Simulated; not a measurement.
The parent structure is MgS in the rock salt structure (space group Fm-3m, No. 225; a = 5.230 Å). Axes: x, y, z lie along the cube axes.

Modification: tensor shear ε_xy = +2.00 % (engineering shear γ = 0.0400), atoms relaxed at fixed cell.

Level of theory: PBE, scalar-relativistic without spin-orbit coupling.

Question: Give the band edges at the high-symmetry points of the new zone, measured from its valence-band maximum.

Answer: 
| point | valence edge (eV) | conduction edge (eV) |
|---|---|---|
| Γ | 0.00 | 3.39 |
| X | -1.57 | 2.51 |
| F₂ | -1.70 | 3.53 |
| Σ₀ | -1.70 | 3.53 |
| Y₀ | -1.30 | 3.85 |
| U₀ | -1.30 | 3.85 |
| R | -0.77 | 4.20 |
| W | -2.49 | 5.01 |
| S | -0.58 | 4.47 |
| T | -1.83 | 2.58 |

The gap is 2.51 eV, indirect, Γ → X.

The cells carry an imposed strain or load. Whether these cells are dynamically stable was not tested. Labels are those of the standard path for the cell's own space group.
